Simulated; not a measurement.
Pressure series in CaO

Consider CaO in the rock salt structure (space group Fm-3m, No. 225; a = 4.767 Å).

Cell and atoms are relaxed at each pressure.

Level of theory: PBEsol (PAW; 420 eV plane waves; without spin-orbit coupling).

Notes on the quantities. enthalpy: H = E + PV relative to the base's energy.

| case | width of the top valence band | lattice parameter a | enthalpy | smallest direct gap |
|---|---|---|---|---|
| base | 1.26 eV | 4.767 Å | – | 3.92 eV |
| pressure −2 GPa | 1.22 eV | 4.796 Å | -0.17 eV/atom | 3.93 eV |
| pressure −1 GPa | 1.24 eV | 4.781 Å | -0.08 eV/atom | 3.92 eV |
| pressure 0.3 GPa | 1.26 eV | 4.763 Å | +0.03 eV/atom | 3.91 eV |
| pressure 0.7 GPa | 1.27 eV | ? | +0.06 eV/atom | 3.91 eV |
| pressure 1.5 GPa | 1.28 eV | 4.747 Å | +0.13 eV/atom | 3.91 eV |
| pressure 3 GPa | ? | 4.728 Å | +0.25 eV/atom | 3.89 eV |
| pressure 5 GPa | 1.34 eV | 4.704 Å | +0.41 eV/atom | 3.88 eV |
| pressure 7.5 GPa | 1.38 eV | ? | +0.62 eV/atom | 3.86 eV |
| pressure 10 GPa | ? | 4.652 Å | +0.81 eV/atom | 3.84 eV |

Task: Fill in the withheld entries from the trend.

Result: 
- pressure 0.7 GPa, lattice parameter a: 4.758 Å
- pressure 3 GPa, width of the top valence band: 1.31 eV
- pressure 7.5 GPa, lattice parameter a: 4.677 Å
- pressure 10 GPa, width of the top valence band: 1.42 eV

Load acts through the strain it causes; cell and atoms are relaxed under it. No phonon test of stability was made. Competing high-pressure phases were not computed. The base started in Cmce and relaxed to Fm-3m at this level.
